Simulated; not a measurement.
Consider this model of liquid or glassy (it is in mid-quench) Ge₂₂O₄₀. The frame is taken from the quench, at a set temperature of 1667 K (mean kinetic temperature of the ramp that ends there 1706 K), run with the CHGNet potential and a short-range wall. O atoms were pushed apart under 1.9 Å during the dynamics, to hinder bonds among them. The volume is set by the preparation, not predicted. It is a model cell: composition and starting density were chosen by hand, and all elements were melted together. Formal charges leave 8 electrons over. The stretch lasted under a few ps.

```yaml
crystal:
  lattice:
    - [9.77381, 0.00000, 0.00000]
    - [0.00000, 9.77381, 0.00000]
    - [0.00000, 0.00000, 9.77381]
  atoms:
    - { symbol: Ge, position: [0.87691, 0.18078, 0.26251] }
    - { symbol: Ge, position: [0.24606, 0.57397, 0.87446] }
    - { symbol: Ge, position: [0.76353, 0.13697, 0.54951] }
    - { symbol: Ge, position: [0.79968, 0.41605, 0.78628] }
    - { symbol: Ge, position: [0.30333, 0.80583, 0.39309] }
    - { symbol: Ge, position: [0.11102, 0.92652, 0.79120] }
    - { symbol: Ge, position: [0.07903, 0.41377, 0.65189] }
    - { symbol: Ge, position: [0.94771, 0.59001, 0.03268] }
    - { symbol: Ge, position: [0.57754, 0.17595, 0.89427] }
    - { symbol: Ge, position: [0.41465, 0.63985, 0.62759] }
    - { symbol: Ge, position: [0.96518, 0.94666, 0.48543] }
    - { symbol: Ge, position: [0.34614, 0.79761, 0.12324] }
    - { symbol: Ge, position: [0.95455, 0.93297, 0.05862] }
    - { symbol: Ge, position: [0.57949, 0.24040, 0.24063] }
    - { symbol: Ge, position: [0.05443, 0.45578, 0.30536] }
    - { symbol: Ge, position: [0.56712, 0.90323, 0.32545] }
    - { symbol: Ge, position: [0.30179, 0.38217, 0.13729] }
    - { symbol: Ge, position: [0.22727, 0.04913, 0.17600] }
    - { symbol: Ge, position: [0.44476, 0.81692, 0.84879] }
    - { symbol: Ge, position: [0.28422, 0.19527, 0.77920] }
    - { symbol: Ge, position: [0.80884, 0.69086, 0.39426] }
    - { symbol: Ge, position: [0.59579, 0.44290, 0.52475] }
    - { symbol: O, position: [0.24822, 0.21487, 0.10012] }
    - { symbol: O, position: [0.03673, 0.04560, 0.15725] }
    - { symbol: O, position: [0.71103, 0.25963, 0.84531] }
    - { symbol: O, position: [0.94101, 0.31330, 0.71638] }
    - { symbol: O, position: [0.26089, 0.78185, 0.84618] }
    - { symbol: O, position: [0.73070, 0.31876, 0.29408] }
    - { symbol: O, position: [0.22473, 0.05007, 0.84819] }
    - { symbol: O, position: [0.43784, 0.25358, 0.83105] }
    - { symbol: O, position: [0.51677, 0.60805, 0.47430] }
    - { symbol: O, position: [0.95477, 0.98146, 0.89070] }
    - { symbol: O, position: [0.02629, 0.28577, 0.22750] }
    - { symbol: O, position: [0.56869, 0.23177, 0.07330] }
    - { symbol: O, position: [0.87263, 0.77235, 0.05979] }
    - { symbol: O, position: [0.49949, 0.98924, 0.83815] }
    - { symbol: O, position: [0.38311, 0.52698, 0.76734] }
    - { symbol: O, position: [0.78811, 0.95444, 0.55627] }
    - { symbol: O, position: [0.06162, 0.51388, 0.50101] }
    - { symbol: O, position: [0.21008, 0.96340, 0.34984] }
    - { symbol: O, position: [0.95961, 0.09631, 0.40949] }
    - { symbol: O, position: [0.21137, 0.27846, 0.63048] }
    - { symbol: O, position: [0.51706, 0.76678, 0.68848] }
    - { symbol: O, position: [0.67328, 0.76440, 0.27230] }
    - { symbol: O, position: [0.45437, 0.96123, 0.17729] }
    - { symbol: O, position: [0.22369, 0.45442, 0.27944] }
    - { symbol: O, position: [0.95408, 0.79217, 0.39291] }
    - { symbol: O, position: [0.12471, 0.60853, 0.02925] }
    - { symbol: O, position: [0.46442, 0.89218, 0.45517] }
    - { symbol: O, position: [0.45413, 0.72484, 0.99169] }
    - { symbol: O, position: [0.94774, 0.57153, 0.21586] }
    - { symbol: O, position: [0.81095, 0.07892, 0.11171] }
    - { symbol: O, position: [0.27801, 0.69257, 0.52081] }
    - { symbol: O, position: [0.32280, 0.43631, 0.97431] }
    - { symbol: O, position: [0.33860, 0.69213, 0.26331] }
    - { symbol: O, position: [0.06719, 0.55926, 0.76457] }
    - { symbol: O, position: [0.06817, 0.94253, 0.63299] }
    - { symbol: O, position: [0.68314, 0.50563, 0.68246] }
    - { symbol: O, position: [0.84932, 0.47125, 0.94602] }
    - { symbol: O, position: [0.20811, 0.89760, 0.08080] }
    - { symbol: O, position: [0.62632, 0.09295, 0.34075] }
    - { symbol: O, position: [0.42705, 0.31018, 0.31172] }
```

The numbers are results of PBE, scalar-relativistic without spin-orbit coupling (plane waves to 420 eV, PAW), not measurements. Sampling: the zone centre alone; Fermi-Dirac width 0.1 eV; no spin polarisation.

Q: What static pressure (without the ions' kinetic part) does the frame have on this sampling and cutoff?

A: 6.57 GPa

Q: Give the forces on the atoms.

A: 
| atom | Fx | Fy | Fz |
|---|---|---|---|
| Ge1 | -0.60 | -0.20 | -3.96 |
| Ge2 | -3.75 | 1.14 | 1.03 |
| Ge3 | -1.10 | -0.06 | -0.12 |
| Ge4 | -0.72 | -2.12 | -0.71 |
| Ge5 | 0.61 | 3.35 | 2.16 |
| Ge6 | -0.93 | -1.65 | 5.13 |
| Ge7 | 0.21 | 0.25 | -0.71 |
| Ge8 | -0.31 | 3.09 | 0.86 |
| Ge9 | -1.72 | -4.57 | 4.08 |
| Ge10 | 0.41 | -0.64 | -2.85 |
| Ge11 | -0.79 | -4.58 | 1.63 |
| Ge12 | 3.17 | 0.69 | -1.78 |
| Ge13 | -4.04 | -0.05 | 0.30 |
| Ge14 | -1.29 | -0.43 | 3.13 |
| Ge15 | -2.10 | -0.89 | 2.06 |
| Ge16 | 3.75 | 2.48 | -4.51 |
| Ge17 | 1.60 | -2.06 | 3.61 |
| Ge18 | -1.25 | 1.41 | 1.79 |
| Ge19 | 1.64 | 3.93 | -3.42 |
| Ge20 | -0.97 | 2.12 | -1.26 |
| Ge21 | -2.34 | -2.35 | -0.24 |
| Ge22 | 0.11 | -0.51 | -1.22 |
| O23 | 0.23 | -1.84 | -0.48 |
| O24 | 3.28 | 1.70 | 2.48 |
| O25 | 3.92 | 1.95 | -2.25 |
| O26 | -0.82 | 0.50 | -0.37 |
| O27 | -1.64 | -0.54 | -1.40 |
| O28 | 3.10 | 0.01 | 0.28 |
| O29 | 0.31 | -0.21 | 0.67 |
| O30 | -0.97 | 1.59 | -1.63 |
| O31 | 0.31 | -1.90 | 1.37 |
| O32 | 1.60 | -0.51 | -2.83 |
| O33 | -1.34 | 1.43 | 1.35 |
| O34 | -0.84 | -0.37 | -4.26 |
| O35 | 0.66 | -1.60 | -0.49 |
| O36 | 0.94 | 1.63 | 0.74 |
| O37 | 0.30 | 0.29 | -2.31 |
| O38 | 0.51 | -0.02 | 0.01 |
| O39 | -0.81 | -1.48 | -2.52 |
| O40 | 0.20 | -0.75 | 0.54 |
| O41 | -0.75 | 4.60 | -0.98 |
| O42 | -0.09 | 0.38 | 0.65 |
| O43 | 0.51 | 1.18 | 2.16 |
| O44 | -0.22 | 1.53 | 0.70 |
| O45 | -1.32 | -2.11 | -0.18 |
| O46 | 1.64 | 1.07 | -0.25 |
| O47 | 2.34 | 2.12 | 0.00 |
| O48 | 1.65 | -0.07 | -1.11 |
| O49 | -3.60 | -0.91 | 2.86 |
| O50 | 0.53 | -2.11 | 3.90 |
| O51 | -0.85 | -0.33 | 1.08 |
| O52 | -0.11 | -0.28 | 1.28 |
| O53 | -2.19 | -0.40 | 2.18 |
| O54 | 0.05 | 0.53 | -0.24 |
| O55 | 0.14 | -0.92 | -1.29 |
| O56 | 2.59 | -0.55 | 0.92 |
| O57 | -0.40 | 0.41 | -4.97 |
| O58 | 1.11 | 0.29 | 0.95 |
| O59 | -0.27 | 0.54 | 1.16 |
| O60 | -0.26 | -1.21 | -1.63 |
| O61 | 0.59 | -2.45 | 1.26 |
| O62 | 0.36 | 0.47 | -2.33 |
(forces in eV/Å)
